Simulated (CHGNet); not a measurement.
## NiAs-type MnAs

Method: the machine-learned potential CHGNet-r²SCAN (trained on r²SCAN data).

Cell (relaxed at this level):

```
CELL_PARAMETERS angstrom
      3.70518     0.00000     0.00000
     -1.85259     3.20878     0.00000
      0.00000     0.00000     5.90100
ATOMIC_POSITIONS crystal
  Mn 0.00000 0.00000 0.00000
  Mn 0.00000 0.00000 0.50000
  As 0.66667 0.33333 0.75000
  As 0.33333 0.66667 0.25000
```

| Item | Value |
|---|---|
| lattice constant a | 3.705 Å |
| c axis length | 5.901 Å |

Measured, for comparison: lattice constant a 3.722 Å, lattice parameter c 5.702 Å (room temperature, no zero-point or thermal correction; as tabulated in Gonçalves et al. (2011), arXiv:1402.0352). Computed (rounded) less measured: lattice constant a -0.5 %, lattice parameter c +3.5 %. A static lattice is as a rule a little smaller and stiffer than an uncorrected measurement, which can account for part of the deviation in a, but not for the c axis, which comes out too long.

A machine-learned potential is trained on density-functional data: it inherits that level's misses and adds fitting errors of its own.

Note: the model gives imaginary modes for this phase (in the spectrum interpolated from a supercell).
